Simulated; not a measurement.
The starting structures come from a database of crystals and need not be the phases stable at ambient conditions.

 Where the default PAW files enter, the runs use the earlier of the program's two default sets.

Crystal: BiOF (P4/nmm, not sure to be the ambient phase, 6 atoms a cell, 14.6 Å³ an atom, -3 GPa at this level); planes in its conventional cell.

Level of theory: PBEsol (plane waves, PAW).

The gap is the functional's own, uncorrected, and κ follows it; spin-orbit coupling is left out. Mid-gap values are interpolated between the computed energies.

```
plane  area of the cell (Å²)  mid-gap κ (1/Å)  largest κ in the gap (1/Å)
-----  ---------------------  ---------------  --------------------------
(110)                   33.0             0.32                        0.32
(001)                   14.2                …                           …
(100)                   23.3                …                           …
(111)                   35.9                …                           …
```

**Question.** The slowest decay depends on the direction. Supply the withheld values.

**Answer.** 
- (001), mid-gap κ (1/Å): 0.36
- (001), largest κ in the gap (1/Å): 0.36
- (100), mid-gap κ (1/Å): 0.34
- (100), largest κ in the gap (1/Å): 0.36
- (111), mid-gap κ (1/Å): 0.34
- (111), largest κ in the gap (1/Å): 0.34
